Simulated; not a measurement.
Pressure series in TaCo3

Take TaCo$_{3}$ (space group R-3m, No. 166; non-magnetic) as the base.

```
TaCo3
1.0
    2.54643     1.47018     6.17041
   -2.54643     1.47018     6.17041
    0.00000    -2.94037     6.17041
Ta Co
3 9
Direct
  0.00000   0.00000   0.00000
  0.21869   0.21869   0.21869
  0.78131   0.78131   0.78131
  0.50000   0.50000   0.00000
  0.00000   0.50000   0.50000
  0.50000   0.00000   0.50000
  0.71387   0.24183   0.71387
  0.28613   0.75817   0.28613
  0.71387   0.71387   0.24183
  0.28613   0.28613   0.75817
  0.24183   0.71387   0.71387
  0.75817   0.28613   0.28613
```

Cell and atoms are relaxed at each pressure.

All numbers come from Kohn–Sham DFT with the PBEsol functional, run with PAW and 420 eV plane waves, without spin-orbit coupling.

```tsv
P (GPa)	V (Å³/atom)
-1.98	11.635
-0.98	11.592
0.30	11.538
0.69	11.521
1.49	11.489
3.00	11.428
4.99	11.351
7.48	11.257
9.98	11.168
```

### Question
Fit a third-order Birch–Murnaghan equation of state.

### Answer
Least squares on P(V) = (3B₀/2)[(V₀/V)^(7/3) − (V₀/V)^(5/3)]·[1 + (3/4)(B₀′ − 4)((V₀/V)^(2/3) − 1)] gives V₀ = 11.55 Å³/atom, B₀ = 275 GPa and B₀′ = 4.5.

Load acts through the strain it causes; cell and atoms are relaxed under it. Whether these cells are dynamically stable was not tested. No other phases were tried under pressure. Seeded moments were not kept for the base. The final runs are not spin-polarised.
